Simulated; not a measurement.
Base system: AlCo in the CsCl type structure (space group Pm-3m, No. 221; a = 2.8239 Å; weakly magnetic in this calculation (sensitive to the mesh)). Axes: x, y, z lie along the cube axes.

Computed with r2SCAN (PAW; 500 eV plane waves; no SOC).

Strains are applied to the cell and any free atomic positions relax; under biaxial strain the out-of-plane vector relaxes too.

One change was made to it. Results:

| quantity | base | after |
|---|---|---|
| energy relative to the base (free energy F) | 0 meV/atom | +3.5 meV/atom |
| pressure (mean of the normal stresses, compression positive) | 0.0 GPa | 2.3 GPa |
| shortest interatomic distance | 244.6 pm | 243.8 pm |

**Question.** Name the change that was made.
(A) isotropic strain −0.98 %
(B) biaxial strain −1.31 %, plane normal [001], relaxed out of plane
(C) isotropic strain −2.52 %
(D) biaxial strain +0.30 %, plane normal [111], relaxed out of plane

**Answer.** B, biaxial strain −1.31 %, plane normal [001], relaxed out of plane. For comparison, the energy relative to the base in the other runs: isotropic strain −0.98 % gives +6.1 meV/atom; isotropic strain −2.52 % gives +43 meV/atom; biaxial strain +0.30 %, plane normal [111], relaxed out of plane gives +0.3 meV/atom.

Other magnetic orders, which the real material may have, were not ruled out. Without a gap, meshes like the base's 16×16×16 leave anisotropic stresses uncertain by several tenths of a GPa, and small strain energies with them. Whether these cells are dynamically stable was not tested. The Co moment, started at 0.9 µB, fell to 0.13 µB in the base, 0.19 µB in B and 0.14 µB in D, and vanished under both isotropic strains.
